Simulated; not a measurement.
# diamond-structure Si (Fd-3m) under uniaxial stress along [001]

Cell and atoms are relaxed with PBEsol to each stress (compression positive); bands and masses by PBE with spin-orbit coupling, rigid bands (plane waves, PAW). Strains are changes of length against the unloaded cell.

```cif
data_Si2
_chemical_formula_sum 'Si2'
_space_group_name_H-M_alt 'P 1'
_space_group_IT_number 1
_cell_length_a 3.84218
_cell_length_b 3.84218
_cell_length_c 3.84218
_cell_angle_alpha 60.000
_cell_angle_beta 60.000
_cell_angle_gamma 60.000
loop_
_space_group_symop_operation_xyz
  'x, y, z'
loop_
_atom_site_label
_atom_site_type_symbol
_atom_site_fract_x
_atom_site_fract_y
_atom_site_fract_z
_atom_site_occupancy
Si1 Si 0.00000 0.00000 0.00000 1
Si2 Si 0.25000 0.25000 0.25000 1
```

```csv
stress (GPa),strain [001] (%),strain [100] (%),gap (eV),mₑ* [001],mₑ* [100],mₕ* [001],mₕ* [100]
-5.40,4.25,-1.12,0.311,0.22,0.35,0.30,0.26
-1.80,1.45,-0.40,0.472,0.22,0.35,0.34,0.31
0,0,0,0.559,0.29,0.29,0.36,0.36
1.80,-1.53,0.45,0.350,0.96,0.21,0.33,0.34
5.40,-5.08,1.60,closed,-,-,-,-
9.00,-11.62,4.07,closed,-,-,-,-
```

[001] is the direction of the load; [010] strains as [100]. Masses are conductivity masses at 300 K in electron masses. Closed means a gap under a few hundredths of an eV.

### Question
From the two loads next to zero, find the Young modulus and the ratio of transverse to axial strain.

### Answer
Between -1.80 and 1.80 GPa the strain along [001] changes by -2.98 % and that along [100] by 0.85 %. The modulus is 3.60/0.0298 = 121 GPa and the ratio of the strains 0.29 (PBEsol, atoms relaxed). Along [001] C₁₁ = E(1 − ν)/((1 + ν)(1 − 2ν)) and C₁₂ = C₁₁ν/(1 − ν), which gives C₁₁ ≈ 156 GPa and C₁₂ ≈ 62 GPa.

### Question
How fast does the gap move on either side of zero load?

### Answer
Under tension, (0.472 − 0.559) eV over -1.80 GPa = 48 meV/GPa, or about -6.0 eV per unit strain; under compression, (0.350 − 0.559) eV over 1.80 GPa = -116 meV/GPa, or about 14 eV per unit strain. The two slopes part by 164 meV/GPa; gaps are resolved to about 0.01 eV, which allows 11 meV/GPa, so they differ, even in sign: the gap has a turning point near zero load. The gap closes at 5.40, 9.00 GPa at this level.

### Question
Take the carrier density and the relaxation time as fixed, so that ρ ∝ m*. What gauge factor (Δρ/ρ)/ε follows for current along [001] at the loads next to zero?

### Answer
electrons at -1.80 GPa: (0.22/0.29 − 1)/0.0145 ≈ -17; electrons at 1.80 GPa: (0.96/0.29 − 1)/-0.0153 ≈ -150. These are means over a finite load; the small-strain gauge factor differs, most where the load has already emptied the upper valleys or bands. Carriers and loads whose mass moves by under 12 % aren't resolved and aren't listed. The change of shape, which adds a term of order 1 to 2, and that of the scattering between valleys or bands are left out.

Masses are those of dilute carriers in rigid bands with one relaxation time, without polarons. Third decimals of gaps are kept for the arithmetic. Every relaxation keeps the diamond-structure phase (space group I4_1/amd under this load), so a transition, a distortion that breaks the symmetry or fracture can't show. The smearing differs between some rows.
